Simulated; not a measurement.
Surface energy of faces of diamond in PBE and in LDA, in the program (plane waves, PAW). Symmetric slabs relaxed with PBE from ideal cuts in 1x1 cells (the lowest computed cut of each face, run without spin polarisation, though dangling bonds may carry moments; real faces may reconstruct in larger cells); LDA values are single points on them, with the bulk at the same level. No spin-orbit coupling, no U.

```tsv
face	PBE (J/m²)	LDA (J/m²)
(221) (4 C–C bonds broke)	4.66	5.59
(311)	5.97	?
(321) (2 C–C bonds broke)	5.49	6.23
(331) (2 C–C bonds broke)	4.74	5.44
(332) (4 C–C bonds broke)	6.55	7.53
```

Task: Fit a straight line y = a·x + b by least squares to the 4 complete rows (x: PBE (J/m²); y: LDA (J/m²)).

Result: the means are x̄ = 5.3600 and ȳ = 6.1975; Σ(x − x̄)² = 2.3074 and Σ(x − x̄)(y − ȳ) = 2.4848, so a = 1.077 and b = ȳ − a·x̄ = 0.425. The largest residual is 0.146.

Task: What does the line predict for the withheld row, (311), and what did the calculation give?

Result: the line gives 6.85; the calculation gave 6.61, a miss of -0.24, larger than any residual of the fitted rows.

The program is a quantum-chemistry and plane-wave code.
